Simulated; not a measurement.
Structure of amorphous titania (Ti$_{30}$O$_{60}$) (periodic cell):

```
TiO2
1.0
   10.56902     0.25797    -0.01803
    0.25797    10.58611     0.02049
   -0.01803     0.02049    10.82803
Ti O
30 60
Direct
  0.95010   0.56338   0.62001
  0.67526   0.67179   0.29193
  0.07160   0.00168   0.48296
  0.56303   0.97566   0.64472
  0.47453   0.25772   0.58298
  0.50477   0.13437   0.99989
  0.23903   0.43476   0.75397
  0.36606   0.68180   0.58280
  0.44504   0.77204   0.13225
  0.23116   0.27652   0.99593
  0.28245   0.01013   0.31231
  0.11604   0.82463   0.76030
  0.81851   0.58847   0.01457
  0.99653   0.71880   0.32468
  0.02160   0.08939   0.88952
  0.76263   0.29901   0.94826
  0.08723   0.40678   0.25940
  0.43735   0.27949   0.26472
  0.26785   0.12219   0.74472
  0.74335   0.38722   0.24893
  0.85979   0.87387   0.70238
  0.62734   0.84919   0.90583
  0.31915   0.58154   0.27910
  0.03754   0.28137   0.54403
  0.75621   0.11496   0.47286
  0.71370   0.42153   0.53279
  0.67779   0.98917   0.18840
  0.63771   0.70274   0.58699
  0.01097   0.97816   0.18541
  0.12739   0.67814   0.05801
  0.08564   0.43962   0.66526
  0.07314   0.05293   0.04218
  0.84766   0.70949   0.25822
  0.92276   0.41487   0.27311
  0.76077   0.99547   0.61423
  0.52368   0.58549   0.56761
  0.72760   0.01191   0.35420
  0.73399   0.28446   0.40932
  0.77021   0.57686   0.62071
  0.61000   0.82566   0.19840
  0.37594   0.23950   0.09717
  0.72003   0.54804   0.15018
  0.25363   0.42927   0.92494
  0.39772   0.07143   0.64674
  0.44880   0.33480   0.44444
  0.99320   0.88994   0.36480
  0.38079   0.13194   0.34477
  0.79095   0.28961   0.11014
  0.98848   0.63213   0.47557
  0.69654   0.51840   0.38229
  0.68420   0.76061   0.43959
  0.35095   0.90566   0.18711
  0.69414   0.80055   0.73060
  0.99147   0.58014   0.03517
  0.16100   0.99063   0.79967
  0.87520   0.19029   0.87397
  0.76017   0.74318   0.96297
  0.12079   0.33212   0.41393
  0.32407   0.56018   0.70040
  0.11734   0.07447   0.28927
  0.01096   0.90915   0.61066
  0.29596   0.65012   0.43491
  0.32976   0.29653   0.69439
  0.15155   0.74305   0.90916
  0.06385   0.80868   0.15495
  0.12277   0.58707   0.25627
  0.35390   0.13178   0.90143
  0.30746   0.41564   0.26015
  0.92608   0.93874   0.83573
  0.58312   0.11861   0.53330
  0.11922   0.31447   0.11763
  0.93966   0.14228   0.47990
  0.88476   0.38170   0.57337
  0.78571   0.46484   0.90461
  0.48607   0.82227   0.59871
  0.13092   0.22425   0.85412
  0.23652   0.94183   0.45845
  0.59594   0.24993   0.93084
  0.61429   0.34077   0.64086
  0.48618   0.64386   0.25797
  0.96605   0.70694   0.72033
  0.56280   0.99477   0.80521
  0.13908   0.14651   0.60444
  0.49008   0.77643   0.96662
  0.24145   0.78345   0.66529
  0.56160   0.12059   0.17732
  0.63384   0.98666   0.01148
  0.30087   0.66169   0.11780
  0.84906   0.00425   0.15018
  0.57276   0.36117   0.22565
```

Methods: PBE, scalar-relativistic without spin-orbit coupling; r2SCAN, scalar-relativistic without spin-orbit coupling; HSE06, scalar-relativistic without spin-orbit coupling. Neutral PBE cell, which sets geometry, pressure and energy: sampling: a 2×2×2 Γ-centred mesh; Fermi-Dirac width 0.02 eV; no spin polarisation. Exact exchange is cut at the faces of this 11 Å cell, which leaves hybrid gaps a finite-size error.

It comes from a melt-quench run on a machine-learned potential (CHGNet), relaxed afterwards by DFT. O atoms were pushed apart under 1.9 Å during the dynamics, to hinder bonds among them. The hot cell started wider than the set density and was brought back towards it in steps. It is the lowest in DFT energy of 4 quenches. It is a model cell: composition and starting density were chosen by hand, and all elements were melted together. No dispersion term was used. A short ab initio anneal came between quench and relaxation. Its density started from a set value of 3.29 and ended at 3.29 g/cm³. The simulated quench (nominally 240 K/ps over its main leg) is rapid and tends to freeze in more defects than a deposited or slowly cooled glass has. One small periodic cell is one sample of the glass; other quenches scatter about these values. The volume was held where the preparation left it and the shape relaxed.

Problem. Give the pressure, the energy against reference phases and the spacing of the highest filled and lowest empty levels.

Solution. 
| Quantity | Value |
|---|---|
| Pressure on a 2×2×2 Γ-centred mesh | 1.92 GPa |
| Largest force and stress component on that mesh (the relaxation ran on the zone centre alone) | 0.11 eV/Å and 1.9 GPa |
| Energy relative to anatase TiO2 (lowest mix at this level among the phases computed, not always the ambient ones) | 120 meV/atom |
| Level gap on a 2×2×2 Γ-centred mesh (PBE) | 2.76 eV |
| Level gap at the zone centre (PBE) | 2.84 eV |
| Level gap at the zone centre (r2SCAN) | 3.17 eV |
| Level gap at the zone centre (HSE06) | 4.33 eV |
| Distance between the nearest levels spread over more than a fifth of the atoms or a third of the atoms of their main element (six at least) (PBE, zone centre) | 2.85 eV |

Problem. At PBE and the zone centre, how localised are the states just below and above the Fermi level (participation number: the atoms over which a state spreads)?

Solution. The highest filled state is spread over 16.0 atoms' worth, largest on O90, with weights by element (charge in smoothed Voronoi cells) O 0.92, Ti 0.08. The lowest empty state is spread over 17.2 atoms' worth, largest on Ti3, with weights by element (charge in smoothed Voronoi cells) Ti 0.79, O 0.21.

At PBE the highest filled level is at most partly localised. The gap between widely spread levels is nearly the same (2.85 against 2.84 eV), so no deep defect level stands apart from the filled edge.

Cut-offs for bonds: Ti-Ti 3.12 Å, Ti-O 2.50 Å, O-O 1.58 Å. Two cations that share two anions don't count as bonded, nor two that share one unless they lie closer than Ti-Ti 3.04 Å.

Added carriers, by the program with PBE, scalar-relativistic without spin-orbit coupling on the zone centre alone. Charged cells keep the cell fixed and stand in a uniform background, with no image correction, at a width of 0.01 eV; where the count is odd the moment is locked at 1 μB, unless the neutral cell bore moments. Each starts from the undistorted neutral geometry alone. PBE's self-interaction favours spread-out carriers, so it can miss traps that a hybrid finds.

Problem. What happens at PBE when the cell takes an extra electron and the atoms relax?

Solution. Relaxation lowers the charged cell by 0.08 eV. The largest moves are O46 0.05 Å, Ti3 0.05 Å, O85 0.04 Å, O77 0.04 Å. The level that holds the added charge spreads over 13.7 atoms' worth, most on Ti3 (weight 0.20): a partly localised carrier. No bond crosses its cut-off with a change of over 0.15 Å (metal-metal contacts aside). Made neutral again at that geometry, the cell lies +0.13 eV from the neutral start.

Problem. What happens at PBE when the cell takes a hole and the atoms relax?

Solution. Relaxation lowers the charged cell by 0.28 eV. The largest moves are O87 0.37 Å, O86 0.22 Å, O90 0.21 Å, O89 0.16 Å. The level that was emptied spreads over 3.9 atoms' worth, most on O90 (weight 0.40): a localised (trapped) carrier, which neighbours of that atom can share. No bond crosses its cut-off with a change of over 0.15 Å (metal-metal contacts aside). Made neutral again at that geometry, the cell lies +0.88 eV from the neutral start.
